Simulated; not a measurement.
Start of a relaxation of hcp Ti (1 0 0) on zinc-blende InP (0 0 1) (film strained to the substrate, faces as cut), prepared with a machine-learned potential:

```yaml
crystal:
  lattice:
    - [5.96000, 0.00000, 0.05679]
    - [2.98000, 8.94000, -0.07983]
    - [2.52236, 0.36596, 26.11532]
  atoms:
    - { symbol: In, position: [0.99074, 0.95518, 0.13047] }
    - { symbol: In, position: [0.34492, 0.27077, 0.14539] }
    - { symbol: In, position: [0.63671, 0.63379, 0.13324] }
    - { symbol: In, position: [0.36232, 0.15279, 0.02251] }
    - { symbol: In, position: [0.74745, 0.32384, 0.03730] }
    - { symbol: In, position: [0.21000, 0.58046, 0.03124] }
    - { symbol: In, position: [0.86946, 0.96541, 0.36500] }
    - { symbol: In, position: [0.20938, 0.28747, 0.36514] }
    - { symbol: In, position: [0.53278, 0.62108, 0.36276] }
    - { symbol: In, position: [0.43014, 0.95061, 0.25173] }
    - { symbol: In, position: [0.76345, 0.29391, 0.25068] }
    - { symbol: In, position: [0.08384, 0.62768, 0.24946] }
    - { symbol: In, position: [0.75193, 0.79177, 0.58338] }
    - { symbol: In, position: [0.10404, 0.31481, 0.57702] }
    - { symbol: In, position: [0.27884, 0.61700, 0.56143] }
    - { symbol: In, position: [0.31825, 0.96828, 0.48277] }
    - { symbol: In, position: [0.64948, 0.28436, 0.48500] }
    - { symbol: In, position: [0.97066, 0.62362, 0.46746] }
    - { symbol: P, position: [0.89590, 0.01426, 0.03636] }
    - { symbol: P, position: [0.01241, 0.42397, 0.09068] }
    - { symbol: P, position: [0.52658, 0.73306, 0.04211] }
    - { symbol: P, position: [0.56525, 0.12558, 0.30666] }
    - { symbol: P, position: [0.90282, 0.45772, 0.30813] }
    - { symbol: P, position: [0.22290, 0.79240, 0.30797] }
    - { symbol: P, position: [0.11622, 0.11278, 0.19447] }
    - { symbol: P, position: [0.45550, 0.46456, 0.19416] }
    - { symbol: P, position: [0.78651, 0.79667, 0.19047] }
    - { symbol: P, position: [0.57117, 0.17621, 0.57425] }
    - { symbol: P, position: [0.73927, 0.50050, 0.53839] }
    - { symbol: P, position: [0.19430, 0.91442, 0.57588] }
    - { symbol: P, position: [0.00837, 0.12750, 0.42442] }
    - { symbol: P, position: [0.35556, 0.45076, 0.42227] }
    - { symbol: P, position: [0.65142, 0.80317, 0.41903] }
    - { symbol: Ti, position: [0.35898, 0.04432, 0.63413] }
    - { symbol: Ti, position: [0.85490, 0.05155, 0.63382] }
    - { symbol: Ti, position: [0.63681, 0.53315, 0.63506] }
    - { symbol: Ti, position: [0.06809, 0.55389, 0.65948] }
    - { symbol: Ti, position: [0.95110, 0.28886, 0.68142] }
    - { symbol: Ti, position: [0.45600, 0.30920, 0.65828] }
    - { symbol: Ti, position: [0.23418, 0.78983, 0.66202] }
    - { symbol: Ti, position: [0.68927, 0.80263, 0.69051] }
    - { symbol: Ti, position: [0.05061, 0.02846, 0.73289] }
    - { symbol: Ti, position: [0.52385, 0.07021, 0.73151] }
    - { symbol: Ti, position: [0.33442, 0.56828, 0.73611] }
    - { symbol: Ti, position: [0.77488, 0.55509, 0.74956] }
    - { symbol: Ti, position: [0.65516, 0.30032, 0.76244] }
    - { symbol: Ti, position: [0.16379, 0.33008, 0.75958] }
    - { symbol: Ti, position: [0.92639, 0.79672, 0.77320] }
    - { symbol: Ti, position: [0.40823, 0.81815, 0.78025] }
    - { symbol: Ti, position: [0.72225, 0.06408, 0.83375] }
    - { symbol: Ti, position: [0.20758, 0.08827, 0.82887] }
    - { symbol: Ti, position: [0.96433, 0.57619, 0.84642] }
    - { symbol: Ti, position: [0.47682, 0.57962, 0.85031] }
    - { symbol: Ti, position: [0.33748, 0.33345, 0.85305] }
    - { symbol: Ti, position: [0.84284, 0.32042, 0.85936] }
    - { symbol: Ti, position: [0.61760, 0.81893, 0.88285] }
    - { symbol: Ti, position: [0.09790, 0.86530, 0.87815] }
    - { symbol: Ti, position: [0.39871, 0.08678, 0.91800] }
    - { symbol: Ti, position: [0.87706, 0.10684, 0.94386] }
    - { symbol: Ti, position: [0.64073, 0.60105, 0.95758] }
    - { symbol: Ti, position: [0.13145, 0.62833, 0.92934] }
    - { symbol: Ti, position: [0.04376, 0.35748, 0.94599] }
    - { symbol: Ti, position: [0.50612, 0.35974, 0.94326] }
    - { symbol: Ti, position: [0.25254, 0.87304, 0.98186] }
    - { symbol: Ti, position: [0.75619, 0.85631, 0.98411] }
```

The numbers are results of PBE (plane waves to 420 eV, PAW), not measurements. No spin–orbit coupling; the runs are not spin-polarised. Its k-point mesh 5×3×1, Fermi–Dirac width 0.05 eV.

Held fixed: cell quantities a, b, gamma; free forces relaxed under 0.04 eV/Å.

### Question
What does it relax into, and how much energy is released?

### Answer
The energy falls by 4.048 eV, and the end has space group P1.

```yaml
crystal:
  lattice:
    - [5.95322, 0.00480, 0.28974]
    - [2.98102, 8.93928, -0.11476]
    - [3.53526, -0.06852, 26.66647]
  atoms:
    - { symbol: In, position: [0.87575, 0.00468, 0.13590] }
    - { symbol: In, position: [0.36860, 0.25355, 0.13839] }
    - { symbol: In, position: [0.67537, 0.61267, 0.13195] }
    - { symbol: In, position: [0.45850, 0.06312, 0.03329] }
    - { symbol: In, position: [0.76942, 0.28616, 0.05395] }
    - { symbol: In, position: [0.24939, 0.58025, 0.02685] }
    - { symbol: In, position: [0.76098, 0.99045, 0.35971] }
    - { symbol: In, position: [0.10830, 0.31309, 0.36221] }
    - { symbol: In, position: [0.45405, 0.64665, 0.35841] }
    - { symbol: In, position: [0.36290, 0.96424, 0.24860] }
    - { symbol: In, position: [0.70572, 0.31130, 0.24705] }
    - { symbol: In, position: [0.04455, 0.64104, 0.24634] }
    - { symbol: In, position: [0.65148, 0.85176, 0.57805] }
    - { symbol: In, position: [0.06814, 0.34613, 0.55653] }
    - { symbol: In, position: [0.21331, 0.66479, 0.54976] }
    - { symbol: In, position: [0.13611, 0.94699, 0.47338] }
    - { symbol: In, position: [0.49761, 0.32749, 0.47771] }
    - { symbol: In, position: [0.87642, 0.68384, 0.46852] }
    - { symbol: P, position: [0.01460, 0.93282, 0.04029] }
    - { symbol: P, position: [0.06569, 0.41040, 0.08429] }
    - { symbol: P, position: [0.60106, 0.71708, 0.04247] }
    - { symbol: P, position: [0.48352, 0.14640, 0.30174] }
    - { symbol: P, position: [0.83456, 0.47601, 0.30315] }
    - { symbol: P, position: [0.14834, 0.80993, 0.30621] }
    - { symbol: P, position: [0.08317, 0.12661, 0.19187] }
    - { symbol: P, position: [0.42345, 0.47036, 0.18963] }
    - { symbol: P, position: [0.74898, 0.80122, 0.19002] }
    - { symbol: P, position: [0.52909, 0.31075, 0.61646] }
    - { symbol: P, position: [0.68621, 0.50219, 0.52099] }
    - { symbol: P, position: [0.14043, 0.98279, 0.56987] }
    - { symbol: P, position: [0.88187, 0.15051, 0.42045] }
    - { symbol: P, position: [0.24107, 0.48775, 0.41410] }
    - { symbol: P, position: [0.55300, 0.82569, 0.41614] }
    - { symbol: Ti, position: [0.29611, 0.12440, 0.62516] }
    - { symbol: Ti, position: [0.79134, 0.06822, 0.63965] }
    - { symbol: Ti, position: [0.58479, 0.55704, 0.61754] }
    - { symbol: Ti, position: [0.10605, 0.52280, 0.64109] }
    - { symbol: Ti, position: [0.85486, 0.32077, 0.67236] }
    - { symbol: Ti, position: [0.30903, 0.31281, 0.70253] }
    - { symbol: Ti, position: [0.17254, 0.80814, 0.65042] }
    - { symbol: Ti, position: [0.61937, 0.80646, 0.68214] }
    - { symbol: Ti, position: [0.11159, 0.04631, 0.72300] }
    - { symbol: Ti, position: [0.56647, 0.05760, 0.74506] }
    - { symbol: Ti, position: [0.35879, 0.58567, 0.72162] }
    - { symbol: Ti, position: [0.84464, 0.55001, 0.73883] }
    - { symbol: Ti, position: [0.65440, 0.31450, 0.77165] }
    - { symbol: Ti, position: [0.12229, 0.27011, 0.79265] }
    - { symbol: Ti, position: [0.91515, 0.80775, 0.76392] }
    - { symbol: Ti, position: [0.38521, 0.80999, 0.78199] }
    - { symbol: Ti, position: [0.87426, 0.04954, 0.83116] }
    - { symbol: Ti, position: [0.35609, 0.03657, 0.84803] }
    - { symbol: Ti, position: [0.14346, 0.55593, 0.82359] }
    - { symbol: Ti, position: [0.60049, 0.54259, 0.83962] }
    - { symbol: Ti, position: [0.43217, 0.29845, 0.86935] }
    - { symbol: Ti, position: [0.94019, 0.32026, 0.88572] }
    - { symbol: Ti, position: [0.72465, 0.76797, 0.87884] }
    - { symbol: Ti, position: [0.16111, 0.83221, 0.88522] }
    - { symbol: Ti, position: [0.55987, 0.04809, 0.92662] }
    - { symbol: Ti, position: [0.00472, 0.07798, 0.96148] }
    - { symbol: Ti, position: [0.75850, 0.55295, 0.96244] }
    - { symbol: Ti, position: [0.26058, 0.56349, 0.92330] }
    - { symbol: Ti, position: [0.16359, 0.31913, 0.97631] }
    - { symbol: Ti, position: [0.59132, 0.31644, 0.96114] }
    - { symbol: Ti, position: [0.37339, 0.81994, 0.97095] }
    - { symbol: Ti, position: [0.86993, 0.81016, 0.97662] }
```
